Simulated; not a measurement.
The parent structure is LiF in the rock salt structure (space group Fm-3m, No. 225).

```
LiF
1.0
    0.00000     2.03401     2.03401
    2.03401     0.00000     2.03401
    2.03401     2.03401     0.00000
Li F
1 1
Direct
  0.00000   0.00000   0.00000
  0.50000   0.50000   0.50000
```

Cartesian axes are those of the cell as printed.

The values are results of PBE (PAW, no SOC), not measurements.

Base values:

The electron mass is 0.86 mₑ (at Γ).

One thing is altered: biaxial strain +2.00 %, plane normal [001], relaxed out of plane (Cartesian); in-plane vectors clamped, the third vector and the atoms free.

Problem. Predict the new electron mass.

Solution. The electron mass becomes 0.85 mₑ (at Γ) (base: 0.86 mₑ (at Γ)).

Problem. What does the calculation give for the ratio −ε⊥/ε∥ after the change?

Solution. The ratio −ε⊥/ε∥ comes out as 0.80.

Problem. How does this affect the in-plane stress?

Solution. The mean in-plane stress (compression positive) is -2.0 GPa.

The levels and masses belong to the bands next to the band gap. Effective masses come from finite differences of ±0.01 Å⁻¹. Whether these cells are dynamically stable was not tested.
